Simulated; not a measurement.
A self-consistent single point of bcc Sb (a high-pressure phase; at ambient pressure Sb is rhombohedral) with every second atom taken out (1 atom left in the cell), with the unnamed code.

Method of the run: LDA (PW92), default PAW files made with PBE (plane waves; the unnamed code).

The change in words: 2 x 1 x 1 supercell, one Sb atom taken out, nothing relaxed; kpoints.mp_grid.grid: 12 12 12 → 6 12 12. Reference geometry:
```yaml
crystal:
  lattice:
    - [-1.86198, 1.86198, 1.86198]
    - [1.86198, -1.86198, 1.86198]
    - [1.86198, 1.86198, -1.86198]
  atoms:
    - { symbol: Sb, position: [0.00000, 0.00000, 0.00000] }
```

Reference input (self-consistent single point, DFT, LDA (PW92), plane waves, default PAW files made with PBE): basis.ecutwfc = 30.9 Ry; kpoints.mp_grid.grid = 12 12 12; hamiltonian.xc = lda; hamiltonian.pseudopotentials = {kind: paw} (the program's default PAW files); scf.occupations.method = gaussian; scf.occupations.width = 0.0073 Ry. This run's input differs from it in these lines:

Unnamed-code input:
```diff
@@ -3,3 +3,3 @@
   lattice:
-    - [-1.861983, 1.861983, 1.861983]
+    - [-3.723966, 3.723966, 3.723966]
     - [1.861983, -1.861983, 1.861983]
@@ -7,3 +7,3 @@
   atoms:
-    - { symbol: Sb, position: [0.000000, 0.000000, 0.000000] }
+    - { symbol: Sb, position: [0.500000, 0.000000, 0.000000] }
 basis:
@@ -11,3 +11,3 @@
 kpoints:
-  mp_grid: { grid: [12, 12, 12] }
+  mp_grid: { grid: [6, 12, 12] }
 hamiltonian:
```

Output, abridged:

```
SCF iter   1: F=—  HF=-6334.830406 eV  |F-HF|=—  |Δ(HF+E_count)|=         —  Δρ=5.32e-3  dr2=1.91e-2  ethr=1.77e-3  ⟨swp⟩=5.6  Hψ=11526  notcnv=0
all-band conjugate gradients solve this SCF's bands
preconditioner: auto → LDOS
SCF iter   2: F=—  HF=-6334.824646 eV  |F-HF|=—  |Δ(HF+E_count)|=   5.76e-3  Δρ=1.86e-3  dr2=1.49e-3  ethr=1.27e-4  ⟨swp⟩=2.7  Hψ=4262  notcnv=0  defer=35
SCF iter   3: F=—  HF=-6334.824290 eV  |F-HF|=—  |Δ(HF+E_count)|=   3.56e-4  Δρ=4.84e-4  dr2=2.09e-4  ethr=9.92e-6  ⟨swp⟩=2.0  Hψ=2884  notcnv=0  defer=35
SCF iter   4: F=—  HF=-6334.824227 eV  |F-HF|=—  |Δ(HF+E_count)|=   6.31e-5  Δρ=1.31e-4  dr2=2.00e-5  ethr=1.40e-6  ⟨swp⟩=2.0  Hψ=2942  notcnv=0  defer=35
SCF iter   5: F=—  HF=-6334.824221 eV  |F-HF|=—  |Δ(HF+E_count)|=   6.57e-6  Δρ=3.45e-5  dr2=1.00e-6  ethr=1.33e-7  ⟨swp⟩=2.9  Hψ=2990  notcnv=0  defer=34
SCF iter   6: F=-6334.824221 eV  HF=-6334.824221 eV  |F-HF|=3.42e-9  |Δ(HF+E_count)|=   7.15e-8  Δρ=5.80e-6  dr2=2.02e-8  ethr=6.67e-10  ⟨swp⟩=7.8  Hψ=9318  notcnv=0
SCF 1 converged in 6 iterations: F = -6334.824221 eV  dr2 = 2.02e-8
Free energy (F): -6334.824221 eV
Internal energy: -6334.819383 eV  (E = F + TS)
E sigma→0 (E₀):  -6334.821802 eV
Entropy (-TS):   -0.004837 eV (-4.837 meV/atom)
Fermi energy:    3.319439 eV
--- Forces (eV/Å), atoms counted from 1 ---
  atom   1  Sb     0.00000000     0.00000000    -0.00000000
--- Stress (GPa, compression-positive) ---
       -6.781910      -0.000000       0.000000
       -0.000000      -5.033633       3.838501
        0.000000       3.838501      -5.033633
  P = ⅓ Tr σ = -5.6164 GPa (-56.164 kbar)
  The stress holds the Pulay correction. Without it, at fixed plane waves, as pw.x and ABINIT print it: P = -5.6358 GPa
```

The run converged in 6 iterations. Against the reference run the free energy rises by 812 meV/atom. With half of the atoms gone, this is the cost of a much more open lattice, not the formation energy of an isolated vacancy.

The starting cell comes from a database of computed structures (which also holds hypothetical and non-ambient phases and stackings), without a prior relaxation at this level. Its lattice was rescaled by up to half a per cent. Spin-orbit coupling is off.
